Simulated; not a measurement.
AlAs: As interstitial (started 2.32 Å from the nearest host atom), symmetric start

Take an 8-atom supercell of AlAs in the zinc blende structure (space group F-43m, No. 216; a = 5.6780 Å) at its relaxed geometry as the base.

Now apply this change: one As atom is added in an open site, starting 2.32 Å from the nearest host atom, atoms relaxed at fixed cell.

Computed with r2SCAN (plane waves to 500 eV, PAW, no spin-orbit coupling). Γ-centred 4×4×4 mesh, Fermi–Dirac width 0.01 eV.

| quantity | base | changed | shift |
|---|---|---|---|
| pressure | 0.0 GPa | 10.1 GPa | +10.1 GPa |
| largest displacement of a host atom from its site in the perfect cell | – | 0.30 Å | – |
| final site of the added atom | – | 3 Al at 2.44 Å and 3 As at 2.58 Å | – |

Other magnetic orders, which the real material may have, were not ruled out. The cell is small, so the values are those of an ordered compound at a high defect concentration; dilute-limit values will differ. The mesh was chosen for an insulator and is coarse for the gapless case. The defect started on the symmetric site and kept its symmetry, so it may sit on a saddle. Starting moments died away, wholly or in part, for As interstitial (started 2.32 Å from the nearest host atom); another magnetic solution may exist. The defect cell is spin-polarised and ends with 0.1 μB.

The program is a code for electronic structure.
